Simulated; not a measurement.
Take KZnF3 in the cubic perovskite structure (space group Pm-3m, No. 221) as the base.

```cif
data_F3KZn
_chemical_formula_sum 'K1 Zn1 F3'
_space_group_name_H-M_alt 'Pm-3m'
_space_group_IT_number 221
_space_group_name_Hall '-P 4 2 3'
_cell_length_a 4.05228
_cell_length_b 4.05228
_cell_length_c 4.05228
_cell_angle_alpha 90.000
_cell_angle_beta 90.000
_cell_angle_gamma 90.000
loop_
_atom_site_label
_atom_site_type_symbol
_atom_site_symmetry_multiplicity
_atom_site_Wyckoff_symbol
_atom_site_fract_x
_atom_site_fract_y
_atom_site_fract_z
_atom_site_occupancy
K1 K 1 a 0.00000 0.00000 0.00000 1
Zn1 Zn 1 b 0.50000 0.50000 0.50000 1
F1 F 3 c 0.00000 0.50000 0.50000 1
```

All numbers come from plane-wave PAW DFT at the PBEsol level (unnamed code 420 eV), spin-orbit coupling left out.

Before the change:

The smallest direct gap comes out as 5.52 eV. The gap character is indirect, R → Γ. The electron mass comes out as 0.44 mₑ (at Γ).

One thing is altered: every lattice vector is stretched by 1.80 %; the atoms relax in the strained cell.

Problem. Estimate the effect on the smallest direct gap.

Solution. The smallest direct gap falls by 0.43 eV to 5.09 eV.

Problem. What happens to the energy relative to the base?

Solution. The energy increases by 9.0 meV/atom.

Problem. What happens to the gap character?

Solution. The gap character stays indirect, R → Γ.

Problem. Estimate the effect on the electron mass.

Solution. The electron mass is still 0.44 mₑ (at Γ).

Problem. What is the mean deformation potential ΔEg/Δln V of the indirect gap (R → Γ, not the direct gap above) over this stretch?

Solution. The indirect gap falls from 3.71 to 3.57 eV, so its mean deformation potential ΔEg/Δln V is -2.5 eV.

Masses are band curvatures over ±0.01 Å⁻¹ around the edge. Whether these cells are dynamically stable was not tested. Many cubic perovskites are stable only at high temperature; tilts and polar distortions were not tested.
